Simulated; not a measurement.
## A computed series for Al2Au: response to strain

Start from Al₂Au (space group Fm-3m, No. 225; relaxed with 0.1 eV smearing).

Al₂Au is taken in the cubic space group Fm-3m (No. 225), Pearson symbol cF12. Cell: a = 6.0032 Å, b = 6.0032 Å, c = 6.0032 Å, α = 90.00°, β = 90.00°, γ = 90.00°. Al on 8c sees 4 Au at 2.599 Å and 6 Al at 3.002 Å. Au on 4a is coordinated by 8 Al at 2.599 Å (cubic). (Neighbours: up to the widest gap in distance over summed covalent radii, below 1.35, at either atom.)
(The calculation used a cell of 3 atoms; values per cell refer to that cell.)

Strains are applied to the cell and any free atomic positions relax.

Computed with PBEsol (PAW, no spin-orbit coupling).

Candidates:
(a) isotropic strain −2.50 %
(b) isotropic strain −1.00 %
(c) isotropic strain −2.00 %

Notes on the quantities. energy relative to the base: free energy F.

Question: Order them by energy relative to the base, lowest first.

Answer: (b) isotropic strain −1.00 % (+6.0 meV/atom), (c) isotropic strain −2.00 % (+25 meV/atom), (a) isotropic strain −2.50 % (+40 meV/atom)

No phonon test of stability was made.
